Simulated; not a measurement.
A bare MgO wire along [100], square section, 32 atoms a period, relaxed period 4.052 Å, atoms relaxed at each strain.

```tsv
strain	energy (meV a period)	axial force (nN)
-0.015	+82.0	-4.51
+0.015	+73.7	+3.77
```

Computed with PBE (plane waves to 420 eV, PAW). Mesh 1×1×8. No spin polarisation. Isolated but for its images some 11 Å away. An idealised model, cut from the bulk lattice. Symmetry and one short period hold its shape; lower forms weren't sought. Buckling under compression is shut out by symmetry and the short period. Energies are free energies at a Fermi–Dirac width of 0.02 eV, from the unstrained cell.

Largest distance between nuclei across the axis 8.9 Å.

**Question.** Work out the axial stiffness dF/dε in two ways, and what it means for a modulus.

**Answer.** From the forces: (+3.77 − (-4.51))/0.030 = 276 nN. From the energies: (E₊ + E₋)/(ε² c) = 0.1557 eV/(0.015² × 4.052 Å) = 170.8 eV/Å = 274 nN. The two agree to within 1 %. A modulus needs an area, which is a convention at this size: a disc as wide as the nuclei (8.9 Å) gives 444 GPa, one 2.5 Å wider 270 GPa.
